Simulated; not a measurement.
Start from Cr in the diamond structure (space group Fd-3m, No. 227; non-magnetic; a hypothetical phase, not in the database extracts checked).

```
Cr
1.0
    0.00000     2.50401     2.50401
    2.50401     0.00000     2.50401
    2.50401     2.50401     0.00000
Cr
2
Direct
  0.25000   0.25000   0.25000
  0.00000   0.00000   0.00000
```

Cartesian axes are those of the cell as printed.

All numbers come from PBEsol, no spin-orbit coupling.

For the base:

| Quantity | Result |
|---|---|
| Shortest interatomic distance | 2.169 Å |
| Band gap | zero |

The change: a free-standing slab of 5 layers (10 atoms, 2 a layer) is cut normal to [110], with 15 Å of vacuum and the in-plane cell held at bulk.

### Question
How does this affect the change of the spacing d12 from its bulk value of 1.771 Å, change of the spacing d23 from its bulk value of 1.771 Å, shortest interatomic distance and band gap?

### Answer
The change of the spacing d12 from its bulk value of 1.771 Å is -4.1 %; the change of the spacing d23 from its bulk value of 1.771 Å is +1.9 %; the shortest interatomic distance falls by 0.4492 Å, from 2.169 Å to 1.719 Å; the band gap stays zero. This is no ordinary surface relaxation: the slab leaves the diamond structure, with atoms moving by up to 1.37 Å and pairs forming at 1.719 Å, and its energy per atom ends below that of the bulk. The small changes of the mean layer spacings hide this.

The base was held in its symmetry, and its stability against distortions was not tested separately. The slab was relaxed without spin from the start, so magnetic states of it were not tried. Starting moments died away, wholly or in part, for the base; another magnetic solution may exist. The final runs are not spin-polarised.
